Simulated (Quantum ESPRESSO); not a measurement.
Quantum ESPRESSO run on a (100) slab of LiI (cut from a parent of space group no. 225; 4 atoms in the cell): self-consistent single point.

Computed with PBE, PseudoDojo standard norm-conserving (PBE) pseudopotentials (plane waves; Quantum ESPRESSO).

```xyz
4
Lattice="4.2781 0.0000 0.0000 -4.2781 4.2781 0.0000 0.0000 0.0000 17.0250" Properties=species:S:1:pos:R:3 pbc="T T T"
I      0.0000     0.0000     7.0000
I     -2.1390     2.1390    10.0250
Li     0.0000     0.0000    10.0250
Li    -2.1390     2.1390     7.0000
```

Reference input (self-consistent single point, DFT, PBE, plane waves, PseudoDojo standard norm-conserving (PBE) pseudopotentials): ecutwfc = 75 Ry; occupations = smearing; smearing = fd; degauss = 0.0036749 Ry; mixing_mode = local-TF; potentials = {I: I.upf, Li: Li.upf}; K_POINTS = automatic 4 4 1 0 0 0; conv_thr = 1e-08 Ry; mixing_beta = 0.2. This run's input differs from it in these lines:

```diff
@@ -35,3 +35,3 @@
 K_POINTS automatic
-4 4 1  0 0 0
+11 11 1  0 0 0
```

The program printed (abridged):

```
     Self-consistent Calculation

     iteration #  1     ecut=    75.00 Ry     beta= 0.20

     Threshold (ethr) on eigenvalues was too large:
     Diagonalizing with lowered threshold

     total energy              =     -80.91357013 Ry
     estimated scf accuracy    <       0.05048541 Ry

     iteration #  2     ecut=    75.00 Ry     beta= 0.20

     negative rho (up, down):  1.037E-05 0.000E+00

     total energy              =     -80.89918837 Ry
     estimated scf accuracy    <       0.04130437 Ry

     iteration #  3     ecut=    75.00 Ry     beta= 0.20

     negative rho (up, down):  2.463E-06 0.000E+00

     total energy              =     -80.90466934 Ry
     estimated scf accuracy    <       0.00455155 Ry

   [... 11 blocks of this kind left out ...]

     iteration # 15     ecut=    75.00 Ry     beta= 0.20

     total energy              =     -80.90456262 Ry
     estimated scf accuracy    <       0.00000001 Ry

     iteration # 16     ecut=    75.00 Ry     beta= 0.20
     c_bands:  1 eigenvalues not converged
     End of self-consistent calculation

     the Fermi energy is    -0.6274 ev

!    total energy              =     -80.90456262 Ry
     estimated scf accuracy    <          2.8E-10 Ry
     smearing contrib. (-TS)   =      -0.00000000 Ry
     internal energy E=F+TS    =     -80.90456262 Ry

     convergence has been achieved in  16 iterations

     Forces acting on atoms (cartesian axes, Ry/au):

     atom    1 type  1   force =     0.00000000    0.00000000   -0.00679058
     atom    2 type  1   force =     0.00000000    0.00000000    0.00679058
     atom    3 type  2   force =     0.00000000    0.00000000   -0.01145304
     atom    4 type  2   force =     0.00000000    0.00000000    0.01145304

     Total force =     0.018830     Total SCF correction =     0.000012

          total   stress  (Ry/bohr**3)                   (kbar)     P=       -4.93
  -0.00004393   0.00000000   0.00000000           -6.46        0.00        0.00
   0.00000000  -0.00004393   0.00000000            0.00       -6.46        0.00
   0.00000000   0.00000000  -0.00001277            0.00        0.00       -1.88

   JOB DONE.
```

The run converged in 16 iterations. Against the reference run the free energy goes down by 3.1 meV/atom, the largest force hardly changes (0.296 to 0.294 eV/Å) and the gap on the mesh goes from 4.024 to 3.992 eV. The full log also holds: “c_bands:  1 eigenvalues not converged”.

The starting cell has typed, rounded lattice constants, without a prior relaxation at this level. The slab is cut from that crystal, and its faces are unrelaxed. Its lattice was rescaled by up to half a per cent. Spin-orbit coupling is off. Spin polarisation is off, though cut faces can carry moments; a gap of a slab can lie between surface states.

Cost on one core of a shared machine: roughly 8 min.
